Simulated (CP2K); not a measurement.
A self-consistent single point of the (111) slab of BaF2 (cut from a parent of space group no. 225; 6 atoms in the cell) with CP2K

Method of the run: PBE, GPW, DZVP-MOLOPT-SR-GTH basis, GTH-PBE potentials (GTH_POTENTIALS) (CP2K).

Input:

```
&GLOBAL
  PROJECT baf2
  RUN_TYPE ENERGY_FORCE
  PRINT_LEVEL MEDIUM
&END GLOBAL
&FORCE_EVAL
  METHOD Quickstep
  STRESS_TENSOR ANALYTICAL
  &DFT
    BASIS_SET_FILE_NAME BASIS_MOLOPT
    POTENTIAL_FILE_NAME GTH_POTENTIALS
    &QS
      METHOD GPW
      EPS_DEFAULT 1E-10
    &END QS
    &MGRID
      CUTOFF 550
      REL_CUTOFF 60
      NGRIDS 5
    &END MGRID
    &SCF
      SCF_GUESS ATOMIC
      EPS_SCF 1E-7
      MAX_SCF 100
      ADDED_MOS 9
      &DIAGONALIZATION
        ALGORITHM STANDARD
      &END DIAGONALIZATION
      &MIXING
        METHOD BROYDEN_MIXING
        ALPHA 0.3
        NBUFFER 10
      &END MIXING
      &SMEAR ON
        METHOD FERMI_DIRAC
        ELECTRONIC_TEMPERATURE [K] 116.05
      &END SMEAR
    &END SCF
    &KPOINTS
      SCHEME MONKHORST-PACK 3 3 1
    &END KPOINTS
    &XC
      &XC_FUNCTIONAL PBE
      &END XC_FUNCTIONAL
    &END XC
    &PRINT
      &MO
        EIGENVALUES T
        OCCUPATION_NUMBERS T
        NDIGITS 8
        FILENAME mo
        &EACH
          QS_SCF 0
        &END EACH
        ADD_LAST NUMERIC
      &END MO
      &MULLIKEN ON
      &END MULLIKEN
    &END PRINT
  &END DFT
  &SUBSYS
    &CELL
      A 4.37091000 0.00000000 0.00000000
      B 2.18545500 3.78531900 0.00000000
      C 0.00000000 0.00000000 19.35318500
      PERIODIC XYZ
    &END CELL
    &COORD
      SCALED
      Ba       0.00000000     0.00000000     0.40779800
      Ba       0.33333300     0.33333300     0.59220200
      F        0.66666700     0.66666700     0.36169800
      F        0.33333300     0.33333300     0.45389900
      F        0.00000000     0.00000000     0.54610100
      F        0.66666700     0.66666700     0.63830200
    &END COORD
    &KIND Ba
      BASIS_SET DZVP-MOLOPT-SR-GTH
      POTENTIAL GTH-PBE-q10
    &END KIND
    &KIND F
      BASIS_SET DZVP-MOLOPT-SR-GTH
      POTENTIAL GTH-PBE-q7
    &END KIND
  &END SUBSYS
  &PRINT
    &FORCES ON
    &END FORCES
    &STRESS_TENSOR ON
    &END STRESS_TENSOR
  &END PRINT
&END FORCE_EVAL
```

Log, with long lists cut:

```
 GLOBAL| Method name                                                        CP2K
 GLOBAL| Project name                                                       baf2
 GLOBAL| Run type                                                   ENERGY_FORCE

 CELL| Volume [angstrom^3]:                                           320.204033
 CELL| Vector a [angstrom]:       4.371     0.000     0.000   |a| =     4.370910
 CELL| Vector b [angstrom]:       2.185     3.785     0.000   |b| =     4.370910
 CELL| Vector c [angstrom]:       0.000     0.000    19.353   |c| =    19.353185
 CELL| Angle (b,c), alpha [degree]:                                    90.000000
 CELL| Angle (a,c), beta  [degree]:                                    90.000000
 CELL| Angle (a,b), gamma [degree]:                                    59.999999
 CELL| Numerically orthorhombic:                                              NO
 CELL| Periodicity                                                           XYZ

 DFT| Spin restricted Kohn-Sham (RKS) calculation                            RKS
 DFT| Multiplicity                                                             1
 DFT| Number of spin states                                                    1
 DFT| Charge                                                                   0
 DFT| XC density smoothing                                                  NONE
 DFT| XC derivatives                                                          PW

 QS| Method:                                                                 GPW
 QS| Density plane wave grid type                        NON-SPHERICAL FULLSPACE
 QS| Number of grid levels:                                                    5
 QS| Density cutoff [a.u.]:                                                275.0
 QS| Multi grid cutoff [a.u.]: 1) grid level                               275.0
   [... lines left out ...]
 BRILLOUIN| Number           Weight            X              Y              Z
 BRILLOUIN|     1           0.22222       -0.33333       -0.33333        0.00000
 BRILLOUIN|     2           0.22222       -0.33333        0.00000        0.00000
 BRILLOUIN|     3           0.22222       -0.33333        0.33333        0.00000
 BRILLOUIN|     4           0.22222        0.00000       -0.33333        0.00000
 BRILLOUIN|     5           0.11111        0.00000        0.00000        0.00000
 *******************************************************************************

 Extrapolation method: initial_guess

 Re-scaling the density matrix to get the right number of electrons
                  # Electrons              Trace(P)               Scaling factor
                           48                48.000                        1.000

 Number of electrons:                                                         48
 Number of occupied orbitals:                                                 24
 Number of molecular orbitals:                                                33

 Number of orbital functions:                                                 80
 Number of independent orbital functions:                                     80
 SCF WAVEFUNCTION OPTIMIZATION

  Step     Update method      Time    Convergence         Total energy    Change
     1 NoMix/Diag. 0.30E+00      -     2.09977651      -148.2792444560 -1.48E+02
     2 Broy./Diag. 0.30E+00      -     0.08875430      -142.1162377997  6.16E+00
     3 Broy./Diag. 0.30E+00      -     0.02725245      -147.3283488885 -5.21E+00
     4 Broy./Diag. 0.30E+00      -     0.00757420      -148.1880613658 -8.60E-01
     5 Broy./Diag. 0.30E+00      -     0.00781384      -147.9537589593  2.34E-01
     6 Broy./Diag. 0.30E+00      -     0.00323167      -148.3527513722 -3.99E-01
     7 Broy./Diag. 0.30E+00      -     0.00804513      -148.4094875512 -5.67E-02
   [... 9 lines left out ...]
    17 Broy./Diag. 0.30E+00      -     0.00001693      -148.4334629681 -1.59E-04
    18 Broy./Diag. 0.30E+00      -     0.00000331      -148.4334990935 -3.61E-05
    19 Broy./Diag. 0.30E+00      -     0.00000079      -148.4334831274  1.60E-05
    20 Broy./Diag. 0.30E+00      -     0.00000069      -148.4334832641 -1.37E-07
    21 Broy./Diag. 0.30E+00      -     0.00000010      -148.4334812266  2.04E-06
  *** SCF run converged in    21 steps ***

  Electronic density on regular grids:        -47.9999999925        0.0000000075
  Core density on regular grids:               47.9999999969       -0.0000000031
  Total charge density on r-space grids:        0.0000000043
  Total charge density g-space grids:           0.0000000043

  Overlap energy of the core charge distribution:               0.00000000000000
  Self energy of the core charge distribution:               -361.72928339829514
  Core Hamiltonian energy:                                     93.07897397045096
  Hartree energy:                                             146.61835894989963
  Exchange-correlation energy:                                -26.40153074862066
  Electronic entropic energy:                                  -0.00000000000000
  Fermi energy:                                                -0.10399390225293

  Total energy:                                              -148.43348122656516
  Total energy (extrapolated to T->0):                       -148.43348122656516

                     Mulliken Population Analysis

 #  Atom  Element  Kind  Atomic population                           Net charge
       1     Ba       1          8.535695                              1.464305
       2     Ba       1          8.535710                              1.464290
       3     F        2          7.734022                             -0.734022
       4     F        2          7.730286                             -0.730286
       5     F        2          7.730265                             -0.730265
       6     F        2          7.734023                             -0.734023
 # Total charge                             48.000000                 -0.000000

 ENERGY| Total FORCE_EVAL ( QS ) energy [hartree]           -148.433478425865673

 FORCES| Atomic forces [hartree/bohr]
 FORCES|   Atom     x               y               z               |f|
 FORCES|      1 -9.52516347E-08 -5.81721552E-08 -8.02961980E-03   8.02961980E-03
 FORCES|      2  2.51141268E-07  1.48174305E-07  7.99487509E-03   7.99487509E-03
 FORCES|      3 -7.69118514E-05 -4.44024864E-05 -1.73885587E-03   1.74112227E-03
 FORCES|      4  8.21739516E-05  4.74427406E-05  7.54877616E-03   7.54937248E-03
 FORCES|      5  1.92725838E-06  1.11301021E-06 -8.10986199E-03   8.10986229E-03
 FORCES|      6 -7.87473652E-05 -4.54677643E-05  1.73836479E-03   1.74074140E-03
 FORCES| Sum    -7.14021170E-05 -4.12244978E-05 -5.96321620E-04
 FORCES| Total atomic force                                       6.01994349E-04

 STRESS| Analytical stress tensor [bar]
 STRESS|                        x                   y                   z
 STRESS|      x        2.07347112369E+03   3.98571290873E+01   2.04896028097E+00
 STRESS|      y        3.98571290873E+01   2.02745006349E+03   1.18222806755E+00
 STRESS|      z        2.04896028097E+00   1.18222806755E+00   3.82636289141E+03
 STRESS| 1/3 Trace                                             2.64242802620E+03
```

The run converged in 21 iterations.

The starting cell has typed, rounded lattice constants, without a prior relaxation at this level. The slab is cut from that crystal, and its faces are unrelaxed. Its lattice was rescaled by up to half a per cent. Spin polarisation is off, though cut faces can carry moments; a gap of a slab can lie between surface states. Values carry the incompleteness of an atom-centred basis.

Cost on one core of a shared machine: roughly 70 s.
